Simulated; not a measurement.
## The (22-41) surface of MoP in its 1x1 cell (cut with top plane Mo, bottom plane P), outermost plane spacing 0.39 Å in the ideal cut

These are PBE (plane waves to 420 eV, PAW) values and carry that method's errors.

Slab: 28 atoms, Mo14P14, 10.6 Å thick at the start; k 7x6x1, smearing 0.1 eV, dipole-corrected; all atoms relaxed; no symmetry held; no spin, no spin-orbit, no U.

The surface energy (mean of two unlike faces) is 2.38 J/m^2. The surface energy before relaxation (mean of two unlike faces) is 2.71 J/m² and the work function of the top face is 4.15 eV. The energy released by relaxation is 1.51 eV and the cost comes out as around 28 core-minutes (rough).
